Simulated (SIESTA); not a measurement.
Input and output of a self-consistent single point for GaSb (R3m, 2 atoms in the cell) (SIESTA)

Method of the run: GGA PBEsol, numerical atomic orbitals TZP, PseudoDojo PBEsol standard norm-conserving potentials (rewritten from UPF to PSML) in SIESTA 5.4.2.

Input:

```
# files in the folder: Ga.psml Sb.psml (PseudoDojo PBEsol standard)
SystemName  GaSb
SystemLabel gasb

NumberOfAtoms                2
NumberOfSpecies              2
%block ChemicalSpeciesLabel
  1 31 Ga
  2 51 Sb
%endblock ChemicalSpeciesLabel
LatticeConstant              1.0 Ang
%block LatticeVectors
     0.000000000    3.065250000    3.065250000
     3.065250000    0.000000000    3.065250000
     3.065250000    3.065250000    0.000000000
%endblock LatticeVectors
AtomicCoordinatesFormat      Ang
%block AtomicCoordinatesAndAtomicSpecies
     0.028868524    0.028868524    0.028868524  1
     1.532625000    1.532625000    1.532625000  2
%endblock AtomicCoordinatesAndAtomicSpecies

XC.functional                GGA
XC.authors                   PBEsol
PAO.BasisSize                TZP
PAO.EnergyShift              0.01 Ry
MeshCutoff                   300 Ry
%block kgrid.MonkhorstPack
    6   0   0  0.0
    0   6   0  0.0
    0   0   6  0.0
%endblock kgrid.MonkhorstPack
OccupationFunction           FD
ElectronicTemperature        0.02 eV

MaxSCFIterations             150
SCF.Mixer.Method             Broyden
SCF.Mixer.Weight             0.1
SCF.Mixer.History            8
SCF.DM.Tolerance             1.0E-05
Diag.ParallelOverK           true
WriteForces                  true
```

Log, with long lists cut:

```
reinit: Reading from file input.fdf

reinit: System Name: GaSb
reinit: System Label: gasb

coor:   Atomic-coordinates input format  =     Cartesian coordinates
coor:                                          (in Angstroms)

siesta: Atomic coordinates (Bohr) and species
siesta:      0.05455   0.05455   0.05455  1        1
siesta:      2.89624   2.89624   2.89624  2        2

siesta: System type = bulk

initatomlists: Number of atoms, orbitals, and projectors:      2    44    50

siesta: ******************** Simulation parameters ****************************
redata: Spin configuration                          = none
redata: Time-Reversal Symmetry                      = T
redata: Number of Atomic Species                    =        2
redata: Mesh Cutoff                                 =   300.0000 Ry
redata: Net charge of the system                    =     0.0000 |e|
redata: Min. number of SCF Iter                     =        0
redata: Max. number of SCF Iter                     =      150
redata: SCF convergence failure will abort job
redata: SCF mix quantity                            = Hamiltonian
redata: Mix DM or H after convergence               =   F
redata: Recompute H after scf cycle                 =   F
redata: Mix DM in first SCF step                    =   T
redata: No kicks to SCF
redata: DM Mixing Weight for Kicks                  =     0.5000
redata: Require Harris convergence for SCF          =   F
redata: Harris energy tolerance for SCF             =     0.000100 eV
redata: Require DM convergence for SCF              =   T
redata: DM tolerance for SCF                        =     0.000010
redata: Require EDM convergence for SCF             =   F
redata: EDM tolerance for SCF                       =     0.001000 eV
redata: Require H convergence for SCF               =   T
redata: Hamiltonian tolerance for SCF               =     0.001000 eV
redata: Require (free) Energy convergence for SCF   =   F
redata: (free) Energy tolerance for SCF             =     0.000100 eV
redata: Using DFT-D3 dispersion                     =   F
redata: Using Saved Data (generic)                  =   F
redata: Method of Calculation                       = Diagonalization
redata: Electronic Temperature                      =   232.0904 K
redata: Number of TDED substeps                     =        3
redata: Dynamics option                             = Single-point calculation
redata: Save all siesta data in one NC              =   F
redata: ***********************************************************************

%block SCF.Mixers
  Broyden
%endblock SCF.Mixers

%block SCF.Mixer.Broyden
  # Mixing method
  method broyden

  # Mixing options
  weight 0.1000
  weight.linear 0.1000
  weight.prime 0.1000
  history 8
%endblock SCF.Mixer.Broyden

DM_history_depth set to one: no extrapolation allowed by default for geometry relaxation
Size of DM history Fstack: 1
Total number of electrons:    28.000000
Total ionic charge:    28.000000

* ProcessorY, Blocksize:    1  45

* Orbital distribution balance (max,min):    44    44

k-point displ. along   1 input, could be:     0.00    0.50
k-point displ. along   2 input, could be:     0.00    0.50
k-point displ. along   3 input, could be:     0.00    0.50
 Kpoints in:          144 . Kpoints trimmed:          132

siesta: k-grid: Number of k-points = 132
siesta: k-points from Monkhorst-Pack grid
siesta: k-cutoff (effective) =    13.005 Ang
siesta: k-point supercell and displacements
siesta: k-grid:     6     0     0      0.000
siesta: k-grid:     0     6     0      0.000
siesta: k-grid:     0     0     6      0.000

diag: Algorithm                                     = D&C
diag: Parallel over k                               =   F
diag: Use parallel 2D distribution                  =   F
diag: Parallel block-size                           = 45
diag: Parallel distribution                         =     1 x     1
diag: Used triangular part                          = Lower
diag: Absolute tolerance                            =  0.100E-15
diag: Orthogonalization factor                      =  0.100E-05
diag: Memory factor                                 =  1.0000

superc: Internal auxiliary supercell:     5 x     5 x     5  =     125
superc: Number of atoms, orbitals, and projectors:    250   5500   6250

                        Single-point calculation

superc: Internal auxiliary supercell:     5 x     5 x     5  =     125
superc: Number of atoms, orbitals, and projectors:    250   5500   6250

outcell: Unit cell vectors (Ang):
        0.000000    3.065250    3.065250
        3.065250    0.000000    3.065250
        3.065250    3.065250    0.000000

outcell: Cell vector modules (Ang)   :    4.334918    4.334918    4.334918
outcell: Cell angles (23,13,12) (deg):     60.0000     60.0000     60.0000
outcell: Cell volume (Ang**3)        :     57.6007
new_DM -- step:     1
Initializing Density Matrix...

Attempting to read DM from file... Failed...
DM filled with atomic data:

InitMesh: MESH = 40 x 40 x 40 = 64000
InitMesh: Mesh cutoff (required, used) =   300.000   352.981 Ry

stepf: Fermi-Dirac step function

        iscf     Eharris(eV)        E_KS(eV)     FreeEng(eV)     dDmax    Ef(eV) dHmax(eV)
   scf:    1    -4546.291199    -4545.554093    -4545.554130  1.393179 -3.324264  3.227754
   scf:    2    -4545.648371    -4545.601785    -4545.601883  0.038194 -3.386006  2.750113
   scf:    3    -4545.826020    -4545.730884    -4545.731141  0.180873 -3.662370  0.270061
   scf:    4    -4545.732430    -4545.731682    -4545.731939  0.005714 -3.666643  0.170066
   scf:    5    -4545.733109    -4545.732575    -4545.732833  0.007592 -3.662853  0.029960
   scf:    6    -4545.732641    -4545.732609    -4545.732866  0.001772 -3.653453  0.036508
   scf:    7    -4545.732666    -4545.732640    -4545.732898  0.003438 -3.644502  0.001448
   scf:    8    -4545.732640    -4545.732640    -4545.732898  0.000073 -3.644466  0.000398
   scf:    9    -4545.732640    -4545.732640    -4545.732898  0.000008 -3.644461  0.000382

SCF Convergence by DM+H criterion
max |DM_out - DM_in|         :     0.0000075522
max |H_out - H_in|      (eV) :     0.0003819310
SCF cycle converged after 9 iterations

Using DM_out to compute the final energy and forces

siesta: E_KS(eV) =            -4545.7326

siesta: E_KS - E_eggbox =     -4545.7326

siesta: Atomic forces (eV/Ang):
     1   -0.238420   -0.238420   -0.238420
     2    0.238884    0.238884    0.238884
   Tot    0.000463    0.000463    0.000464
   Max    0.238884
   Res    0.238652    sqrt( Sum f_i^2 / 3N )
   Max    0.238884    constrained

Stress tensor Voigt[x,y,z,yz,xz,xy] (kbar):       -1.93       -1.93       -1.93       -7.62       -7.62       -7.62
(Free)E + p*V (eV/cell)    -4545.6637
Target enthalpy (eV/cell)    -4545.7329

siesta: Program's energy decomposition (eV):
siesta: Ebs     =      -583.002576
siesta: Eions   =      4473.399761
siesta: Ena     =       272.469603
siesta: Ekin    =      3146.144053
siesta: Enl     =     -2324.224594
siesta: Eso     =         0.000000
siesta: Edftu   =         0.000000
siesta: DEna    =         6.825700
siesta: DUscf   =         0.509053
siesta: DUext   =         0.000000
siesta: Ex      =     -1103.825552
siesta: Ec      =       -70.231141
siesta: Exc     =     -1174.056693
siesta: Eharris =     -4545.732640
siesta: Etot    =     -4545.732640
siesta: FreeEng =     -4545.732898

siesta: Atomic forces (eV/Ang):
siesta:      1   -0.238420   -0.238420   -0.238420
siesta:      2    0.238884    0.238884    0.238884
siesta: ----------------------------------------
siesta:    Tot    0.000463    0.000463    0.000464

siesta: Stress tensor (static) (eV/Ang**3):
siesta:    -0.001202   -0.004758   -0.004758
siesta:    -0.004758   -0.001202   -0.004758
siesta:    -0.004758   -0.004758   -0.001202

siesta: Cell volume =         57.600692 Ang**3

siesta: Pressure (static):
siesta:                Solid            Molecule  Units
siesta:           0.00001309         -0.00005477  Ry/Bohr**3
siesta:           0.00120209         -0.00502829  eV/Ang**3
siesta:           1.92596119         -8.05621183  kBar
```

The run converged in 9 iterations.

The starting cell has typed, rounded lattice constants, without a prior relaxation at this level. Its lattice was rescaled by up to half a per cent. One atom was moved a little off its site on purpose. Values carry the incompleteness of an atom-centred basis. The run gives no clean gap (levels at the Fermi energy touch, overlap or are partly filled at this smearing), which alone does not show that the compound is a metal.

Cost on one core of a shared machine: roughly 50 s.
